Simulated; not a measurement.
A stack in vacuum: Y-slab (√7×√7) on MoSe2 (3×3), started at antiparallel, shifted by (1/3,2/3) (MoSe2 trigonal-prismatic (1H); layers strained to one cell); the local minimum reached from a spacing of 2.9 Å, and another start can end elsewhere.

Method: PBE+D3(BJ) (plane waves to 420 eV, PAW). No spin–orbit coupling; the runs are not spin-polarised. Its k-point mesh 4×4×1, Fermi–Dirac width 0.05 eV. A dipole correction is on.

Question: Predict its spacing, binding and band alignment.

Answer: 
- gap between facing atomic planes: 2.29 Å
- step of the vacuum level across the stack (top less bottom): -0.99 eV
- in-plane strain of Y-slab against the same thin slab relaxed alone: +5.0 %
- interaction energy of the frozen layers: -106.6 meV/Å²
- interaction energy without the D3 term at this geometry: -65.1 meV/Å²
- work functions of the lower and upper faces: 4.19 and 3.19 eV
- estimate of the barrier from a rigid shift of the sheet's edges: withheld, since binding this strong or this close can mix the sheet's bands with the metal's
- work function of the free Y-slab face: 3.22 eV
- electron barrier by the Schottky–Mott rule, from the layers frozen as in the stack: -0.54 eV
